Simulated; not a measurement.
The reference is GeSe in the GeS type structure (space group Pnma, No. 62; a = 10.9614 Å, b = 3.8757 Å, c = 4.4321 Å; layered, stacked along the Cartesian x axis).

Structures relaxed with DFT with PBE-D3(BJ), PAW potentials and a 420 eV plane-wave cutoff, without spin-orbit coupling.

Base:

Simulated powder pattern, Cu Kα1, λ = 1.54056 Å (kinematic, ideal powder, no thermal factors, no anomalous dispersion; the 14 strongest lines at most, above 2 %, up to 2θ = 90°):

```json
[
 {"2θ (°)": "25.83", "I/Imax (%)": "18", "hkl": "(201)"},
 {"2θ (°)": "30.62", "I/Imax (%)": "12", "hkl": "(011)"},
 {"2θ (°)": "31.71", "I/Imax (%)": "100", "hkl": "(111)"},
 {"2θ (°)": "32.65", "I/Imax (%)": "43", "hkl": "(400)"},
 {"2θ (°)": "39.49", "I/Imax (%)": "26", "hkl": "(311)"},
 {"2θ (°)": "40.68", "I/Imax (%)": "9.1", "hkl": "(002)"},
 {"2θ (°)": "45.37", "I/Imax (%)": "8.2", "hkl": "(411)"},
 {"2θ (°)": "46.84", "I/Imax (%)": "18", "hkl": "(020)"},
 {"2θ (°)": "47.97", "I/Imax (%)": "12", "hkl": "(302)"},
 {"2θ (°)": "50.22", "I/Imax (%)": "11", "hkl": "(212)"},
 {"2θ (°)": "52.14", "I/Imax (%)": "29", "hkl": "(511)"},
 {"2θ (°)": "54.26", "I/Imax (%)": "6.8", "hkl": "(601)"},
 {"2θ (°)": "58.27", "I/Imax (%)": "16", "hkl": "(420)"},
 {"2θ (°)": "77.37", "I/Imax (%)": "7.0", "hkl": "(131)"}
]
```

It is then changed as follows: full substitution Se → Br, then cell and atoms are relaxed.

Task: How do the reflections move or split?

Result: 
Simulated powder pattern, Cu Kα1, λ = 1.54056 Å (kinematic, ideal powder, no thermal factors, no anomalous dispersion; the 14 strongest lines at most, above 2 %, up to 2θ = 90°):

```json
[
 {"2θ (°)": "17.24", "d (Å)": "5.140", "I/Imax (%)": "25", "hkl": "(200)"},
 {"2θ (°)": "26.82", "d (Å)": "3.321", "I/Imax (%)": "95", "hkl": "(011)"},
 {"2θ (°)": "27.11", "d (Å)": "3.286", "I/Imax (%)": "27", "hkl": "(210)"},
 {"2θ (°)": "28.22", "d (Å)": "3.160", "I/Imax (%)": "87", "hkl": "(111)"},
 {"2θ (°)": "31.10", "d (Å)": "2.873", "I/Imax (%)": "100", "hkl": "(301)"},
 {"2θ (°)": "32.06", "d (Å)": "2.789", "I/Imax (%)": "15", "hkl": "(211)"},
 {"2θ (°)": "35.10", "d (Å)": "2.555", "I/Imax (%)": "28", "hkl": "(102)"},
 {"2θ (°)": "38.95", "d (Å)": "2.310", "I/Imax (%)": "15", "hkl": "(401)"},
 {"2θ (°)": "40.94", "d (Å)": "2.202", "I/Imax (%)": "38", "hkl": "(410)"},
 {"2θ (°)": "42.25", "d (Å)": "2.137", "I/Imax (%)": "39", "hkl": "(020)"},
 {"2θ (°)": "48.44", "d (Å)": "1.878", "I/Imax (%)": "77", "hkl": "(312)"},
 {"2θ (°)": "53.38", "d (Å)": "1.715", "I/Imax (%)": "42", "hkl": "(321)"},
 {"2θ (°)": "56.55", "d (Å)": "1.626", "I/Imax (%)": "25", "hkl": "(013)"},
 {"2θ (°)": "81.73", "d (Å)": "1.177", "I/Imax (%)": "17", "hkl": "(332)"}
]
```

The indices refer to each structure's own conventional cell; one index is shown for lines that coincide.

Stability against distortions was not tested. As relaxed here, GeBr is a hypothetical phase, not in the database extracts checked. All final runs are without spin polarisation. GeBr changed shape or symmetry markedly on relaxing and may have left the parent's structure type. The program warned that a D3 coordination switch lies within reach, so dispersion energies are less smooth here.
